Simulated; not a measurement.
Consider SrTe in the rock salt structure (space group Fm-3m, No. 225).

```xyz
2
Lattice="0.0000 3.3595 3.3595 3.3595 0.0000 3.3595 3.3595 3.3595 0.0000" Properties=species:S:1:pos:R:3 pbc="T T T"
Sr     0.0000     0.0000     0.0000
Te     3.3595     3.3595     3.3595
```

Cartesian axes are those of the cell as printed.

All numbers come from DFT with PBE, PAW potentials and a 420 eV plane-wave cutoff, no spin-orbit coupling.

Base values:

| Quantity | Result |
|---|---|
| Valley order | X along ⟨100⟩ 1.78 eV; Γ 2.75 eV |
| Electron mass | 1.3 mₑ along k, 0.26 mₑ across (at X) |

It is then changed as follows: uniaxial strain ε_zz = +2.50 %, all other strain components held at zero, atoms relaxed at fixed cell.

Question: Estimate the effect on the valley order, electron mass, energy relative to the base and stress.

Answer: The valley order (the lowest conduction-band minima on the path, energy above the VBM, named in the base's zone) changes from X along ⟨100⟩ 1.78 eV; Γ 2.75 eV to X along [100] 1.84 eV; X along [001] 1.84 eV; Γ 2.62 eV; the electron mass changes from 1.3 mₑ along k, 0.26 mₑ across (at X) to 1.3 mₑ along x, 0.26 mₑ along y, 0.28 mₑ along z (at X); the energy increases by 5.0 meV/atom; the stress (xx, yy, zz, yz, xz, xy; compression positive) amounts to (-0.28, -0.28, -1.60, 0.00, 0.00, 0.00) GPa.

With Te present, leaving out spin-orbit coupling can change the band edges. The levels and masses belong to the bands next to the band gap. Masses are band curvatures over ±0.01 Å⁻¹ around the edge. Along k means along the line from Γ to the band edge. Stability against distortions was not tested.
